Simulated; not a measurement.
Base system: InSb in the zinc blende structure (space group F-43m, No. 216; a = 6.5198 Å). Axes: x, y, z lie along the cube axes.

Computed with Kohn–Sham DFT with the PBEsol functional, run with PAW and 420 eV plane waves, without spin-orbit coupling, earlier PAW set.

Free-standing slabs (2 atom(s) a layer) normal to [110] with 15 Å of vacuum; in-plane cell held at bulk.

One change was made to it. Results:

```csv
quantity,base,after
gap character,–,"indirect, Γ → k = (0, 0.429, 0) in the run's primitive reciprocal basis"
band gap,zero,0.72 eV
excess energy per area of both faces (slab less bulk energy over the cell's area: twice a surface energy) (uncertain by up to 0.04 J/m²),–,0.86 J/m²
"valence-band top at Γ (three highest levels, from the VBM)",–,"0.00, -0.45, -0.65 eV"
```

Which change produced these results?
(A) 7 layers
(B) 4 layers
(C) 3 layers

B, 4 layers. For comparison, the band gap in the other runs: 3 layers gives 0.13 eV; 7 layers gives 0.42 eV.

Slab and bulk use different k-meshes, which limits the precision of the excess energy. The slabs' 10 × 7 × 1 mesh has no point at the zone edge (0, 0.5, 0), so the conduction-band minimum may lie there rather than at the mesh point listed, and the gap may be slightly smaller. With Sb present, leaving out spin-orbit coupling can change the band edges. Stability against distortions was not tested. All final runs are without spin polarisation. A zero or small gap of InSb can be the functional's error rather than a property of the material. Labels are those of the standard path for the cell's own space group.
